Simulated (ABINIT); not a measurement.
# Several settings converged on GeTe (R3m, 2 atoms in the cell)

```xyz
2
Lattice="2.1008 1.2129 3.6901 -2.1008 1.2129 3.6901 0.0000 -2.4258 3.6901" Properties=species:S:1:pos:R:3 pbc="T T T"
Ge     0.0000     0.0000    11.0342
Te     0.0000     0.0000     5.8537
```

Base method: PBE, norm-conserving pseudopotentials (PseudoDojo nc-sr-05 PBE standard) (plane waves; ABINIT).

Base settings: pseudos = [Ge.upf, Te.upf]; ecut = 82 Ry; occopt = 1; ngkpt = 3 3 3; nshiftk = 1; shiftk = 0 0 0; potentials = PseudoDojo nc-sr-05 PBE standard; nband = 17; kptopt = 1; nstep = 50.

The count of work is k-points × plane waves × bands × iterations; it is no time. Core times come from one kind of shared machine, to one figure; runs under 30 s give none.

**The cutoff for other potential files**

Level: DFT, PBE, plane waves, norm-conserving pseudopotentials (PseudoDojo nc-fr-04 PBE standard).

In this ladder: potentials = PseudoDojo nc-fr-04 PBE standard.

The second cell is the first with its lattice scaled by 0.98.

The mesh stays at the base's, so the ladder's end is converged at best in this setting alone.

Only quantities that move along the ladder and can be compared are tabulated; the gap is left out on so coarse a mesh.

```tsv
ecut	free energy less the last step's (meV/atom)	energy of the compressed cell less the first (meV/atom)	pressure (GPa)	largest difference of a force vector from the last step's (eV/Å)	count of work / last	core time / last (rough)
36 Ry	47862.82	-679.85	-941.95	0.254	0.099	–
44 Ry	12884.78	-67.01	-393.22	0.020	0.13	–
56 Ry	931.92	14.81	-51.56	0.000	0.21	–
80 Ry	1.51	18.95	0.19	0.000	0.35	0.4
120 Ry	0.38	18.93	0.21	0.000	0.60	0.7
160 Ry	0.00	18.92	0.21	0.000	1.0	1
```

Coarsest ecut that holds the forces within 0.005 eV/Å of the last step, with all finer ones: 56 Ry, at 0.21 of the last step's count of work; the step before is off by 0.020 eV/Å.

Coarsest ecut that holds the free energy within 1 meV/atom of the last step, with all finer ones: 120 Ry; the step before is off by 1.5 meV/atom.

Coarsest ecut that holds the energy of the compressed cell less the first within 2 meV/atom of the last step, with all finer ones: 80 Ry, at 0.35 of the last step's count of work and about 0.4 of the last step's time; the step before is off by 4.1 meV/atom.

The energy difference between the two cells stays within 1 meV/atom of the last step's from 80 Ry on, the total only from 120 Ry on: much of the error is common to both cells and cancels.

At the lowest cutoff the pressure lies 942 GPa under the last step's, the usual sign of Pulay stress in an incomplete plane-wave basis.

**The setting fft**

The mesh stays at the base's, so the ladder's end is converged at best in this setting alone.

Only quantities that move along the ladder and can be compared are tabulated; the gap is left out on so coarse a mesh.

```tsv
boxcutmin	free energy less the last step's (meV/atom)	pressure (GPa)	largest difference of a force vector from the last step's (eV/Å)
1.2	-102.06	3.40	0.259
1.5	0.01	0.16	0.000
1.8	0.00	0.15	0.000
2.5	0.00	0.15	0.000
```

Coarsest boxcutmin that holds the free energy within 2 meV/atom of the last step, with all finer ones: 1.5; the step before is off by 100 meV/atom.

Coarsest boxcutmin that holds the forces within 0.01 eV/Å of the last step, with all finer ones: 1.5; the step before is off by 0.26 eV/Å.

Coarsest boxcutmin that holds the pressure within 0.2 GPa of the last step, with all finer ones: 1.5; the step before is off by 3.2 GPa.

On the base run: the starting cell comes from a database of computed structures (which also holds hypothetical and non-ambient phases and stackings), without a prior relaxation at this level. Its lattice was rescaled by up to half a per cent. One atom was moved a little off its site on purpose.
